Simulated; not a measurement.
The parent structure is KMgF3 in the cubic perovskite structure (space group Pm-3m, No. 221; a = 4.054 Å). Axes: x, y, z lie along the cube axes.

Modification: compressive biaxial strain of 2.53 % in the plane normal to [110], as in epitaxy on a mismatched substrate; the out-of-plane cell vector and the atoms relax.

Method: DFT with PBE, PAW potentials and a 420 eV plane-wave cutoff, no spin-orbit coupling.

### Question
Give the band edges at the high-symmetry points of the new zone, measured from its valence-band maximum.

### Answer
```tsv
point	valence edge (eV)	conduction edge (eV)
Γ	-0.24	7.19
Y	-0.03	10.79
C₀	-0.03	10.79
Σ₀	-0.03	10.79
Z	-0.39	10.07
A₀	0.00	10.25
E₀	0.00	10.25
T	0.00	10.24
S	-0.53	9.97
R	-0.03	10.80
```

The gap is 7.19 eV, indirect, T → Γ.

Whether these cells are dynamically stable was not tested. Labels are those of the standard path for the cell's own space group.
